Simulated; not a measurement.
CsSnI3: response to strain

The reference is CsSnI3 in the cubic perovskite structure (space group Pm-3m, No. 221; a = 6.131 Å). Axes: x, y, z lie along the cube axes.

Strains are applied to the cell and any free atomic positions relax; under biaxial strain the out-of-plane vector relaxes too.

Computed with PBEsol, no spin-orbit coupling.

Notes on the quantities. energy relative to the base: free energy F; pressure: mean of the normal stresses, compression positive.

```tsv
case	energy relative to the base	pressure	volume per atom
base	0 meV/atom	0.0 GPa	46.08 Å³
biaxial strain −3.00 %, plane normal [001], relaxed out of plane	+14 meV/atom	1.2 GPa	___
biaxial strain −2.40 %, plane normal [001], relaxed out of plane	+8.8 meV/atom	0.9 GPa	44.13 Å³
biaxial strain −1.80 %, plane normal [001], relaxed out of plane	+4.8 meV/atom	___	___
biaxial strain −1.20 %, plane normal [001], relaxed out of plane	+2.1 meV/atom	0.4 GPa	45.10 Å³
biaxial strain −0.60 %, plane normal [001], relaxed out of plane	___	0.2 GPa	45.59 Å³
```

Q: Some entries are withheld; estimate them.

A: 
- biaxial strain −3.00 %, plane normal [001], relaxed out of plane, volume per atom: 43.66 Å³
- biaxial strain −1.80 %, plane normal [001], relaxed out of plane, pressure: 0.7 GPa
- biaxial strain −1.80 %, plane normal [001], relaxed out of plane, volume per atom: 44.62 Å³
- biaxial strain −0.60 %, plane normal [001], relaxed out of plane, energy relative to the base: +0.5 meV/atom

Stability against distortions was not tested. All final runs are without spin polarisation. Many cubic perovskites are stable only at high temperature; tilts and polar distortions were not tested.
